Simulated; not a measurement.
**GaN: point defects**

Base system: an 8-atom supercell of GaN in the wurtzite structure (space group P6_3mc, No. 186; a = 3.219 Å, c = 5.244 Å) at its relaxed geometry.

One neutral defect a cell, atoms relaxed at fixed cell. Shifts are measured relative to the median displacement of the other atoms, which in so small a cell move a good deal themselves.

All numbers come from PBE, spin-orbit coupling left out, earlier PAW set.

| case | shift of the substituted atom off its lattice site | energy gained by relaxation | pressure |
|---|---|---|---|
| perfect supercell | – | – | 0.0 GPa |
| As on a Ga site, symmetric start | 0.39 Å | 0.62 eV | 7.9 GPa |
| As on a N site, symmetric start | 0.16 Å | 3.79 eV | 36.4 GPa |
| N on a Ga site (antisite) | 1.62 Å | – | 9.7 GPa |
| Ga on a N site (antisite), symmetric start | 0.29 Å | 4.02 eV | 32.9 GPa |

The cell is small: along one direction each defect repeats every 3.22 Å, and the N antisite ends about halfway between its site and the next copy of that site. So the values are those of an ordered compound at a high defect concentration; dilute-limit values will differ. A case with no gap was solved on a k-mesh chosen for an insulator, which is coarse for it. Defects with a symmetric start kept the site's symmetry and may sit on a saddle; the others started slightly shaken. Seeded moments were not kept for As on a Ga site, As on a N site, N on a Ga site (antisite) and Ga on a N site (antisite).
